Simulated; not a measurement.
Consider a (110) superlattice of 5 layers of InSb and 1 of AgI (both in the zinc blende type), in-plane lattice that of InSb; the cell holds In5Sb5Ag1I1 (AgI held in this type, which need not be the stable form); the substrate's cell, relaxed on its own mesh, departs from cubic by 0.3 %.

All values below come from PBE (plane waves to 420 eV, PAW). Spin–orbit coupling is left out; with elements this heavy it can move edges by tenths of an eV. Its k-point mesh 7×5×2, Fermi–Dirac width 0.01 eV.

Q: Predict its period and gap.

A: 
| Item | Result |
|---|---|
| period | 14.24 Å |
| in-plane lattice vector | 4.696 Å |
| PBE gap of the superlattice over the mesh and listed points off it | under 0.05 eV |
